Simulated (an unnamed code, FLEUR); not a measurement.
**One structure in several programs: YbSi (Cmcm, 4 atoms in the cell)**

Self-consistent single point.

```
YbSi
1.0
    2.27035    -5.30912     0.00000
    2.27035     5.30912     0.00000
    0.00000     0.00000     3.88198
Yb Si
2 2
Direct
  0.13826   0.86174   0.75000
  0.86174   0.13826   0.25000
  0.43065   0.56935   0.75000
  0.56935   0.43065   0.25000
```

Shared settings, as the unnamed code writes them: kpoints.mp_grid.grid = 3 3 3; scf.occupations.method = gaussian; scf.occupations.width = 0.1 eV. Potentials and cutoffs stand in the table.

| code | model | largest force (eV/Å) | cutoff |
|---|---|---|---|
| unnamed code | PBEsol, PAW files made with PBE | 0.165 | default |
| FLEUR | PBEsol, all-electron FLAPW (FLEUR), scalar-relativistic valence | 0.160 | Kmax 3.8 1/bohr |

Size of the force on each atom (eV/Å): Sizes of forces hide their directions.

```json
[
 {"code": "unnamed code", "Yb1": "0.048", "Yb2": "0.048", "Si3": "0.165", "Si4": "0.165"},
 {"code": "FLEUR", "Yb1": "0.046", "Yb2": "0.046", "Si3": "0.160", "Si4": "0.160"}
]
```

On the unnamed code's run: spin-orbit coupling is off. Spin polarisation is off, in FLEUR's run too, so a moment on Yb's 4f shell was not tried.

The spread over the programs that give each value: largest force within 0.005 eV/Å.

FLEUR treats all electrons, but the usual bases taken here (sphere radii, linearisation, local orbitals, empty states) were not tested for convergence, so the values are no reference for the others.

The 3 3 3 mesh is too coarse for the forces themselves: on the base mesh (6 6 7) the largest force is 0.333 eV/Å in the unnamed code and 0.326 eV/Å in FLEUR, and the force on Yb points the other way. The close agreement above shows that the programs share the mesh's error, not that the forces are converged.

The starting cell comes from a database of computed structures (which also holds hypothetical and non-ambient phases and stackings), without a prior relaxation at this level.

Left out of this page: Elk (not drawn, or without a comparable value).

Keys are those of the unnamed code.
